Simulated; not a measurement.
Consider a periodic stack without vacuum, hcp Ti (0 0 1) on silicon (1 1 1), B on 4 of 4 substrate sites at each interface (film strained to the substrate, faces as cut): substrate slab B8Si32, film Ti28, surface cells [[0, -2], [2, -2]] and [[-3, -1], [-2, -3]], film strained by -0.5 and -0.5 %, faces Si/Si and Ti/Ti as cut (like faces can put a slab off its formula). Its start:

```
CELL_PARAMETERS angstrom
      7.73575     0.00000     0.02577
      3.86787     6.69935     0.05313
     -0.54630     1.30178    22.55713
ATOMIC_POSITIONS crystal
  B  0.20840 0.12958 0.99983
  B  0.66018 0.19671 0.00925
  B  0.21102 0.68895 0.00285
  B  0.78709 0.67614 0.99701
  Si 0.29590 0.09033 0.08740
  Si 0.74550 0.16690 0.09772
  Si 0.26225 0.64679 0.09380
  Si 0.79564 0.63318 0.08898
  Si 0.93674 0.81192 0.13854
  Si 0.46778 0.76885 0.13769
  Si 0.96648 0.28783 0.12829
  Si 0.41662 0.29786 0.12845
  Si 0.95994 0.76923 0.24105
  Si 0.46467 0.76518 0.24075
  Si 0.96377 0.26676 0.23602
  Si 0.45440 0.26941 0.23657
  Si 0.63546 0.42168 0.27194
  Si 0.13173 0.42608 0.27321
  Si 0.63119 0.93051 0.27522
  Si 0.13439 0.92832 0.27425
  Si 0.65387 0.39775 0.37730
  Si 0.15059 0.39981 0.37823
  Si 0.64932 0.90684 0.38056
  Si 0.15332 0.90187 0.37931
  Si 0.32087 0.06137 0.41660
  Si 0.83051 0.05886 0.41591
  Si 0.32536 0.55852 0.41151
  Si 0.82024 0.56326 0.41166
  Si 0.31920 0.03994 0.52464
  Si 0.86945 0.02887 0.52414
  Si 0.34952 0.51435 0.51406
  Si 0.81717 0.55912 0.51477
  Si 0.02414 0.68007 0.55882
  Si 0.48942 0.69451 0.56357
  Si 0.98907 0.23735 0.56511
  Si 0.54114 0.15949 0.55520
  B  0.07366 0.63920 0.64985
  B  0.49839 0.65044 0.65550
  B  0.07637 0.19846 0.65257
  B  0.62483 0.13053 0.64362
  Ti 0.14539 0.88553 0.61792
  Ti 0.86136 0.86304 0.69804
  Ti 0.82573 0.56535 0.62536
  Ti 0.61336 0.71275 0.73981
  Ti 0.77047 0.28482 0.68524
  Ti 0.37390 0.44563 0.62399
  Ti 0.42584 0.99860 0.63872
  Ti 0.90273 0.98247 0.81215
  Ti 0.51383 0.16487 0.73897
  Ti 0.95292 0.61593 0.81452
  Ti 0.18857 0.01364 0.74162
  Ti 0.73975 0.38346 0.81078
  Ti 0.30007 0.61554 0.72858
  Ti 0.09636 0.39829 0.71907
  Ti 0.98502 0.71223 0.92396
  Ti 0.54627 0.94283 0.84176
  Ti 0.09524 0.31497 0.91114
  Ti 0.33323 0.71011 0.83797
  Ti 0.77118 0.16337 0.91386
  Ti 0.38318 0.34361 0.84085
  Ti 0.18872 0.92960 0.93334
  Ti 0.91061 0.88163 0.02856
  Ti 0.51453 0.04259 0.96728
  Ti 0.67111 0.61466 0.91266
  Ti 0.45956 0.76211 0.02703
  Ti 0.42350 0.46440 0.95504
  Ti 0.14011 0.44209 0.03503
  Ti 0.86008 0.32814 0.01434
```

The start was prepared with a machine-learned potential, and the result is one local minimum, with the in-plane cell held and forces under 0.04 eV/Å; the film can end far from its bulk form.

Calculation: PBE (plane waves to 420 eV, PAW). Spin–orbit coupling is left out; the runs are not spin-polarised; PBE gaps are too small against experiment. Its k-point mesh 4×4×1, Fermi–Dirac width 0.05 eV.

**Question.** Predict the relaxed interface.

**Answer.** 
* **period**: 22.48 Å
* **gaps between the outermost planes at the two interfaces**: -0.83 and -0.83 Å
* **B–Ti contacts across the interfaces within 1.22 times the sum of covalent radii**: 48, mean 2.35 Å
* **Si–Ti contacts across the interfaces within 1.22 times the sum of covalent radii**: 32, mean 2.70 Å
